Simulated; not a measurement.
# CdSe: thickness series

Take CdSe in the wurtzite structure (space group P6_3mc, No. 186; a = 4.383 Å, c = 7.154 Å) as the base. Axes: x lies along a and z along c of the hexagonal cell.

Free-standing slabs (4 atom(s) a layer) normal to the y axis with 15 Å of vacuum; in-plane cell held at bulk.

Method: PBE, PAW, cutoff 420 eV, without spin-orbit coupling.

Base values:

The band gap is 0.54 eV.

**Question.** The aim is a band gap between 0.98 eV and 1.07 eV. Which of these changes reaches it?
A. 2 layers
B. 1 layer
C. 4 layers

**Answer.** C, 4 layers. It gives 1.01 eV; 1 layer gives 1.70 eV; 2 layers gives 1.34 eV. Changes not listed may reach it too

Stability against distortions was not tested.
